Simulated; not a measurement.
# Effect of uniaxial strain ε_zz = −0.48 % on Ni

Start from Ni in the fcc (Cu type) structure (space group Fm-3m, No. 225; a = 3.521 Å; ferromagnetic; relaxed with 0.1 eV smearing). Axes: x, y, z lie along the cube axes.

Now apply this change: uniaxial strain ε_zz = −0.48 %, all other strain components held at zero; the atoms relax in the strained cell.

Calculations: plane-wave PAW DFT at the PBE level (unnamed code 420 eV), no spin-orbit coupling, earlier PAW set. k-mesh 32×32×32 (Γ-centred); smearing 0.1 eV (Fermi–Dirac).

| quantity | base | changed | shift |
|---|---|---|---|
| volume per atom | 10.91 Å³ | 10.86 Å³ | -0.05 Å³ |
| space group | Fm-3m (No. 225) | I4/mmm (No. 139) | – |
| energy relative to the base (free energy F) | 0 meV/atom | +0.2 meV/atom | +0.2 meV/atom |
| pressure (mean of the normal stresses, compression positive) | 0.0 GPa | 1.0 GPa | +1.0 GPa |
| band gap | zero | zero | – |
| magnetic state | ferromagnetic | ferromagnetic | – |
| largest site moment | 0.67 μB | 0.66 μB | -0.002 μB |
| stress (xx, yy, zz, yz, xz, xy; compression positive) | – | (0.8, 0.8, 1.3, 0.0, 0.0, 0.0) GPa | – |

Final structure:

```
CELL_PARAMETERS angstrom
      0.00000     1.76051     1.75206
      1.76051     0.00000     1.75206
      1.76051     1.76051     0.00000
ATOMIC_POSITIONS crystal
  Ni 0.00000 0.00000 0.00000
```

Other magnetic orders, which the real material may have, were not ruled out. Whether these cells are dynamically stable was not tested.
